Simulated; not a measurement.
**CuI, response to strain**

The parent structure is CuI in the zinc blende structure (space group F-43m, No. 216; a = 5.8619 Å).

Strains are applied to the cell and any free atomic positions relax.

Calculations: LDA (plane waves to 420 eV, PAW, no spin-orbit coupling).

Notes on the quantities. hole mass: degenerate bands, along [100].

```csv
case,shortest interatomic distance,band gap,hole mass
base,2.538 Å,1.22 eV,"0.18, 0.57, 0.57 mₑ (at Γ)"
isotropic strain −3.00 %,2.462 Å,1.52 eV,"0.19, 0.49, 0.49 mₑ (at Γ)"
isotropic strain −2.50 %,2.475 Å,1.47 eV,"0.19, 0.50, 0.50 mₑ (at Γ)"
isotropic strain −2.00 %,2.488 Å,1.41 eV,"0.19, 0.52, 0.52 mₑ (at Γ)"
isotropic strain −1.00 %,2.513 Å,1.32 eV,"0.19, 0.55, 0.55 mₑ (at Γ)"
isotropic strain −0.50 %,2.526 Å,1.27 eV,"0.19, 0.57, 0.57 mₑ (at Γ)"
isotropic strain +0.50 %,2.551 Å,1.18 eV,"0.18, 0.60, 0.60 mₑ (at Γ)"
isotropic strain +1.00 %,2.564 Å,1.13 eV,"0.18, 0.62, 0.62 mₑ (at Γ)"
isotropic strain +1.50 %,2.576 Å,1.09 eV,"0.18, 0.64, 0.64 mₑ (at Γ)"
isotropic strain +2.00 %,2.589 Å,1.05 eV,"0.18, 0.66, 0.66 mₑ (at Γ)"
```

Spin-orbit coupling, missing from the scalar runs, can matter with I. Masses are band curvatures over ±0.01 Å⁻¹ around the edge. Whether these cells are dynamically stable was not tested. The final runs are not spin-polarised.

The program is an electronic-structure code.
